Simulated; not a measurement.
Pair distribution function (total) of Mo (bcc), cell Mo54, with the crystal as the starting point, held near 4 GPa [in the run: it stayed crystalline; mean temperature 306 K (target 300 K); density 10.21 g/cm³; one k-point, which a denser mesh shifts by 0.5 GPa in pressure and 0.09 eV/Å in forces], from MD at 306 K. Method: PBE (plane waves, PAW). Volume per atom 15.61 Å³, mean pressure 4.1 GPa.

(r (Å), g(r)): (1.78, 0.00); (1.82, 0.00); (1.86, 0.00); (1.90, 0.00); (1.94, 0.00); (1.98, 0.00); (2.02, 0.00); (2.06, 0.00); (2.10, 0.00); (2.14, 0.00); (2.18, 0.00); (2.22, 0.00); (2.26, 0.00); (2.30, 0.00); (2.34, 0.00); (2.38, 0.00); (2.42, 0.00); (2.46, 0.00); (2.50, 0.02); (2.54, 0.19); (2.58, 0.83); (2.62, 2.46); (2.66, 5.13); (2.70, 7.33); (2.74, 7.50); (2.78, 5.31); (2.82, 3.01); (2.86, 1.18); (2.90, 0.35); (2.94, 0.10); (2.98, 0.09); (3.02, 0.51); (3.06, 1.68); (3.10, 3.69); (3.14, 5.02); (3.18, 4.28); (3.22, 2.42); (3.26, 0.87); (3.30, 0.21); (3.34, 0.03); (3.38, 0.00); (3.42, 0.00); (3.46, 0.00); (3.50, 0.00); (3.54, 0.00); (3.58, 0.00); (3.62, 0.00); (3.66, 0.00); (3.70, 0.00); (3.74, 0.00); (3.78, 0.00); (3.82, 0.00); (3.86, 0.00); (3.90, 0.00); (3.94, 0.00); (3.98, 0.00); (4.02, 0.00); (4.06, 0.00); (4.10, 0.00); (4.14, 0.00); (4.18, 0.00); (4.22, 0.03); (4.26, 0.14); (4.30, 0.50); (4.34, 1.28); (4.38, 2.53); (4.42, 3.78); (4.46, 4.01); (4.50, 3.26); (4.54, 1.94); (4.58, 0.91); (4.62, 0.32); (4.66, 0.09); (4.70, 0.02)

### Question
From the above, determine where the first shell ends and the number of neighbours in it.

### Answer
g falls to a minimum of 0.09 near 2.98 Å, between the peaks at 2.74 and 3.14 Å, so the first shell ends there; it holds 8 neighbours, from n = 4πρ∫r²g(r)dr. The second shell of bcc, with 6 more, lies close behind: a cut where g is nil, from 3.4 to 4.1 Å, counts both, 14 in all.
